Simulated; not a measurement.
H on the 1x1 (111) surface of ScAl3 (cut with top plane 3 Al + Sc), one in a 1x1 cell, energies for each (29.2 Å²). Energies are against ½ H2(g), without zero-point or thermal terms; each row is named by its start.

Host crystal: ScAl3, a metal or without a clear band gap (PBE).

Level of theory: PBE (plane waves to 420 eV, PAW).

Model: 17-atom slab, 7.4 Å thick at the start under the adsorbate (thin: gaps and levels are the slab's own), 6x6x1 mesh, Fermi-Dirac 0.1 eV, dipole correction, 8 atoms held, the rest relaxed; each run with such symmetry as its start has; no spin, no spin-orbit, no U, no dispersion correction.

A negative adsorption energy means that the adsorbate is more stable on the surface than in its reference. Starts that drift may end in the same place. Heights count from the host atoms within 0.3 Å of the top one.

```tsv
starting site	E_ads (eV)	height (Å)	nearest host atom (Å)	bonded to	Δ work function (eV)	lateral drift (Å)
top Al	0.32	1.70	Al 1.64	Al	0.25	0.3
top Sc	0.89	1.78	Sc 1.88	Sc	1.35	0.0
hollow Al-Al-Sc over Al at depth 4.9 Å	-0.36	0.92	Al 1.90	Al, Al, Sc	-0.15	0.1
hollow Al-Al-Sc over Al at depth 2.5 Å	-0.25	0.93	Al 1.89	Al, Al, Sc	-0.12	0.1
bridge Al-Al (span 2.9 Å)	-0.36	0.93	Al 1.90	Al, Al, Sc	-0.15	0.7
```
